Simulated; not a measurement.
Consider a (111) superlattice of 4 double layers of CdSe and 5 of CdTe (both in the zinc blende type), in-plane lattice that of CdTe; the cell holds Cd9Se4Te5 (CdSe held in this type, which need not be the stable form). Offsets are the edge of CdTe less that of CdSe.

Levels used, each named beside its values: PBE (plane waves to 420 eV, PAW); r2SCAN (plane waves to 500 eV, PAW); HSE06 (plane waves to 420 eV, PAW); HSE06 with spin-orbit coupling (plane waves to 420 eV, PAW). Geometries and values that name no level are of the first. Values not marked SOC have no spin–orbit coupling. Its k-point mesh 6×6×1, Fermi–Dirac width 0.01 eV. HSE06 ran on meshes of its own (6×6×1, 6×6×2); its edges and gaps are taken over the mesh and over extra points off it, mostly where PBE has its edges.

Question: Predict its period, gap and band alignment.

Answer: period: 32.66 Å
in-plane lattice vector: 4.681 Å
strain of bulk CdSe held on this lattice, in plane and along the normal: +6.84 %, then -5.11 %
PBE gap of the superlattice over the mesh and listed points off it: 0.20 eV
slope of the mean potential energy in CdSe: -0.9 MV/cm × e
slope of the mean potential energy in CdTe: +0.7 MV/cm × e
HSE06 gap of the superlattice over the mesh and listed points off it: 0.90 eV
r2SCAN gap of the superlattice over the mesh and listed points off it: 0.57 eV
HSE06+SOC gap of the superlattice over the mesh and listed points off it: 0.62 eV
valence offset, CdTe less CdSe (PBE): +0.30 eV
conduction offset, CdTe less CdSe (PBE): +0.55 eV
alignment (PBE): type II (staggered)
valence offset, CdTe less CdSe (HSE06 edges on the PBE line-up): +0.36 eV
conduction offset, CdTe less CdSe (HSE06 edges on the PBE line-up): +0.74 eV
alignment (HSE06 edges on the PBE line-up): type II (staggered)
